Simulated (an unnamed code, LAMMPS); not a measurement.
Crystalline C, 1000 atoms, one frame of classical dynamics at 1500 K, cell scaled from the potential's lattice parameter to the PBE one and held. Cell 17.86 × 17.86 × 17.86 Å, C1000, 1000 atoms. Prepared with LAMMPS with Erhart-Albe potential (SiC_Erhart-Albe.tersoff): 30 ps at 1500 K at fixed volume, last frame. The 60 atoms nearest one atom, with forces from PBE, support functions at accuracy medium on the grid of 420 eV in the unnamed code on the whole cell:

| x (Å) | y | z | Fx (eV/Å) | Fy | Fz |
|---|---|---|---|---|---|
| 0.000 | 0.000 | 0.000 | -1.50 | 0.25 | 1.75 |
| 0.852 | 0.888 | -0.865 | -0.40 | 0.99 | 0.87 |
| -0.867 | -0.880 | -0.920 | -2.50 | -0.59 | 1.48 |
| 0.834 | -0.823 | 1.006 | -0.04 | -0.69 | -3.40 |
| -0.938 | 0.911 | 0.961 | 0.54 | 0.12 | -0.87 |
| 1.686 | -1.752 | 0.089 | 0.68 | 0.39 | -0.80 |
| -0.098 | -1.740 | 1.712 | 0.95 | -0.41 | 4.56 |
| 1.688 | 0.008 | -1.808 | 0.49 | -0.42 | 2.80 |
| 1.700 | 1.789 | 0.183 | 0.55 | 1.29 | -3.79 |
| -1.760 | 0.012 | -1.751 | -1.52 | 0.08 | -0.09 |
| -0.038 | 1.806 | -1.726 | 0.94 | -1.10 | -0.71 |
| -1.781 | 1.770 | 0.054 | -1.45 | 1.69 | -0.51 |
| 1.686 | 0.111 | 1.881 | -0.45 | -2.52 | -1.01 |
| -0.083 | -1.812 | -1.838 | -0.08 | -0.63 | 2.45 |
| -1.874 | -1.810 | -0.026 | 1.83 | 0.62 | 0.63 |
| -1.846 | 0.045 | 1.873 | 1.02 | -1.87 | -2.09 |
| -0.036 | 1.881 | 1.891 | -3.07 | -0.55 | -2.32 |
| 2.546 | -0.848 | -0.816 | 1.37 | -0.37 | -1.49 |
| 0.796 | -2.653 | -0.823 | -0.52 | -0.69 | -1.55 |
| -0.909 | 2.619 | -0.858 | 0.10 | 2.96 | 0.21 |
| 2.576 | 0.916 | 0.995 | 1.86 | 0.40 | -0.62 |
| -0.890 | 0.923 | -2.615 | 0.05 | -2.09 | -0.12 |
| -0.907 | -0.868 | 2.673 | -3.61 | -1.09 | -0.28 |
| 0.791 | -0.969 | -2.676 | 3.87 | 3.11 | -1.03 |
| -0.965 | -2.652 | 0.911 | -2.10 | -0.73 | -0.71 |
| -2.673 | -0.896 | 0.921 | -2.39 | 1.70 | -1.39 |
| -2.705 | 0.949 | -0.939 | 0.68 | -3.17 | 4.75 |
| 0.736 | 0.989 | 2.760 | 2.49 | -1.92 | -0.91 |
| 0.860 | 2.732 | 1.030 | -1.99 | -0.44 | -2.35 |
| 0.026 | 0.014 | -3.483 | -4.57 | -2.04 | -0.56 |
| 3.485 | 0.017 | 0.060 | -0.62 | -1.66 | 0.91 |
| -0.140 | -0.002 | 3.538 | 2.71 | 1.11 | 2.65 |
| -3.564 | 0.076 | 0.049 | -0.98 | -1.90 | -2.23 |
| -0.146 | -3.572 | 0.093 | 1.31 | -0.07 | -4.08 |
| -0.052 | 3.617 | 0.012 | 1.26 | -1.73 | 1.15 |
| 2.598 | 0.938 | -2.612 | -1.60 | -2.17 | -2.76 |
| 2.571 | 2.686 | -0.794 | 1.00 | -0.49 | -0.65 |
| 2.563 | -2.671 | 0.950 | -0.17 | 0.38 | -0.20 |
| 2.594 | -0.817 | 2.690 | 0.28 | -0.35 | 1.15 |
| -2.714 | -0.917 | -2.569 | -1.23 | 0.17 | -0.32 |
| 0.840 | 2.635 | -2.706 | 0.29 | 0.80 | 1.54 |
| 0.871 | -2.672 | 2.724 | -2.33 | -0.13 | -2.58 |
| -2.660 | 2.715 | 1.001 | -3.69 | -1.45 | -2.74 |
| -1.060 | -2.674 | -2.681 | 3.08 | -3.07 | 1.33 |
| -2.710 | 0.905 | 2.760 | -3.86 | -0.37 | -3.22 |
| -1.022 | 2.786 | 2.672 | 2.58 | -3.30 | 3.29 |
| -2.804 | -2.761 | -0.893 | 2.44 | 2.00 | 1.10 |
| 3.446 | 1.773 | -1.676 | 1.57 | 0.29 | -1.19 |
| 3.485 | -1.667 | -1.785 | -1.21 | -4.15 | 1.55 |
| -1.807 | 1.706 | -3.489 | -0.64 | 1.02 | -1.83 |
| 1.573 | -3.586 | 1.765 | 4.92 | 0.37 | 1.56 |
| 1.646 | -3.532 | -1.836 | 1.80 | 1.04 | 1.56 |
| 1.757 | -1.776 | 3.514 | -0.64 | -0.51 | 2.24 |
| -1.779 | 3.460 | -1.858 | -2.16 | 1.43 | 3.87 |
| 1.733 | 3.507 | -1.816 | 0.42 | 1.94 | 1.85 |
| 1.679 | 1.832 | 3.542 | 0.74 | 1.34 | 2.84 |
| -1.930 | -1.839 | -3.433 | 0.52 | 1.33 | -2.28 |
| 1.676 | 1.764 | -3.604 | 1.44 | 0.03 | 1.36 |
| 3.556 | 1.789 | 1.825 | -4.45 | 3.52 | -1.23 |
| -1.910 | 1.763 | 3.527 | 1.57 | 4.52 | 2.99 |
